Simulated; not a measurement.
## Carrier properties of MgO under load (space group I4/mmm)

Data:

```
CELL_PARAMETERS angstrom
      0.00000     2.05918     2.37340
      2.05918     0.00000     2.37340
      2.05918     2.05918     0.00000
ATOMIC_POSITIONS crystal
  Mg 0.00000 0.00000 0.00000
  O  0.50000 0.50000 0.50000
```

These are PBE, rigid bands (plane waves, PAW, scalar-relativistic) values and carry that method's errors. Condition of this run: uniaxial stress along [001] of -15 GPa (compression positive) (the target of the relaxation). Cell: cell and atoms relaxed with PBEsol, then loaded as said.

```yaml
band_gap: 3.87 eV
electron conductivity mass (300 K, dilute): 0.37 (x), 0.37 (y), 0.28 (z) mₑ
hole conductivity mass (300 K, dilute): 3.2 (x), 3.2 (y), 0.63 (z) mₑ
effective density of states N_c (300 K): 4.6e18 cm⁻³
effective density of states N_v (300 K): 6.0e19 cm⁻³
density_of_states_mass_electrons: 0.32 mₑ
density_of_states_mass_holes: 1.80 mₑ
Seebeck coefficient, n-type 1e19 cm⁻³, 300 K: -166 μV/K
best n-type power factor at 300 K for τ = 10 fs (best axis; densities from 1e16 to 1e21 cm⁻³ tried, whether or not they can be reached): 2.8 μW/(cm·K²) at 1e19 cm⁻³
Seebeck coefficient, p-type 1e19 cm⁻³, 300 K: 381 μV/K
```

Rigid bands; masses and Seebeck coefficients take one relaxation time τ for all states and one kind of carrier; polarons and phonon drag are left out. Spin-orbit coupling is left out. Geometry: cell and atoms relaxed with PBEsol.
